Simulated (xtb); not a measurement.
xtb 6.7.1, GFN1-xTB: Zr(OMe)(OSiH3)(Cp)2 (C[O][Zr+2][O][SiH3].c1cc[cH-]c1.c1cc[cH-]c1), 31 atoms. The geometry is a generated start, not checked to be a minimum at this level.

| Quantity | Value |
|---|---|
| method | GFN1-xTB |
| --acc | 1 (default) |
| --etemp (K) | 300 (default) |
| detailed input (--input) | none: ANC optimiser, Lindh (1995) Hessian, microcycle=20, maxdispl=1.0, hlow=0.01 (default) |
| basis functions | 104 |
| valence electrons | 80 |

Charge 0 and multiplicity 1 are set for this test and not shown to be the ground state.

The structure is relaxed from this start with --opt LEVEL for the levels crude, sloppy, loose, lax, normal, tight, vtight, extreme, once each. Up to the end of the extreme run atoms move by at most 0.85 Å along an axis.

Q: Which level is enough to come within 20 meV of the tightest end point?

A: sloppy: 12 cycles against 68, ending 11 meV above.

| level | cycles | energy above the extreme run (meV) | gradient norm (eV/Å) |
|---|---|---|---|
| crude | 4 | 110 | 0.38 |
| sloppy | 12 | 11 | 0.20 |
| loose | 12 | 11 | 0.20 |
| lax | 20 | 3.0 | 0.10 |
| normal | 27 | 0.78 | 0.029 |
| tight | 34 | 0.29 | 0.0095 |
| vtight | 49 | 0.039 | 0.0031 |
| extreme | 68 | — | 0.0015 |
